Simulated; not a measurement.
Base system: CaS in the rock salt structure (space group Fm-3m, No. 225; a = 5.712 Å). Axes: x, y, z lie along the cube axes.

Computed with DFT with PBE, PAW potentials and a 420 eV plane-wave cutoff, without spin-orbit coupling.

Strains are applied to the cell and any free atomic positions relax.

One change was made to it. Results:

The energy goes up by 0.7 meV/atom; the electron mass changes from 1.4 mₑ along k, 0.31 mₑ across (at X) to 1.4 mₑ along k, 0.32 mₑ across (at X).

Q: Which of these changes matches the shifts?
A. tensor shear ε_xy = +1.43 %
B. tensor shear ε_xy = +0.86 %
C. tensor shear ε_xy = +1.71 %
D. tensor shear ε_xy = +2.00 %

A: B, tensor shear ε_xy = +0.86 %. For comparison, the energy relative to the base in the other runs: tensor shear ε_xy = +2.00 % gives +3.9 meV/atom; tensor shear ε_xy = +1.43 % gives +2.0 meV/atom; tensor shear ε_xy = +1.71 % gives +2.9 meV/atom.

The levels and masses belong to the bands next to the band gap. Masses are band curvatures over ±0.01 Å⁻¹ around the edge. Along k means along the line from Γ to the band edge. No phonon test of stability was made.
